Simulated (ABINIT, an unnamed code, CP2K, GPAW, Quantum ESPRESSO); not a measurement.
One structure in several programs: Sc (P6_3/mmc, 4 atoms in the cell)

Self-consistent single point.

```
Sc
1.0
    3.21901     0.00000     0.00000
   -1.60950     2.78774     0.00000
    0.00000     0.00000    10.35717
Sc
4
Direct
  0.00000   0.00000   0.00000
  0.00000   0.00000   0.50000
  0.33333   0.66667   0.25000
  0.66667   0.33333   0.75000
```

All programs got the same cell, k-point mesh and kind of occupations (in the unnamed code's words: kpoints.mp_grid.grid = 8 8 3; scf.occupations.method = fermi_dirac; scf.occupations.width = 0.05 eV); potentials, basis and cutoffs are each program's usual ones.

```csv
code,model,pressure (GPa),k-points,cutoff
Quantum ESPRESSO,"PBE, SSSP 1.1.2 efficiency (PBE) pseudopotentials",3.40,20,60 Ry
GPAW,"PBE, GPAW PAW datasets PBE (gpaw-data 1.0.1)",3.26,20,850 eV
CP2K,"PBE, GPW, DZVP-MOLOPT-SR-GTH basis, GTH-PBE potentials (GTH_POTENTIALS)",3.58,98,grid 600 Ry
ABINIT,"PBE, PAW (JTH v2.0 PBE PAW)",3.28,20,30 Ha
unnamed code,"PBE, PAW files",3.32,20,420 eV
```

The spread over the programs that give each value: pressure within 0.32 GPa.

The starting cell was generated: these elements placed on a structure prototype, without a prior relaxation; it need not be a known phase or ordering of this composition. Its lattice was rescaled by a random factor within 2.5 % of one. On the unnamed code's run: In the base run, with a pressure of about 3 GPa the cell is away from its equilibrium volume at this level.

### Question
Why do the programs differ, and what cannot be compared?

### Answer
Differences of this kind can come from the potentials, where these differ, and from what each basis and cutoff leave unconverged. The zero of total energies and Fermi levels follows the potentials and each program's conventions, so they are not compared here. CP2K uses small atom-centred bases, whose incompleteness enters pressures, forces and empty levels differently from a plane-wave cutoff. The unnamed code's pressure is given at a fixed set of plane waves, as the other plane-wave codes print theirs. The programs reduce the same mesh by symmetry to different extents, which changes the work and not the result.

Left out of this page: Elk and FLEUR (not drawn, or without a comparable value); SIESTA (failed or unconverged).

The unnamed code is a program for electronic structure.

Keys are those of the unnamed code.
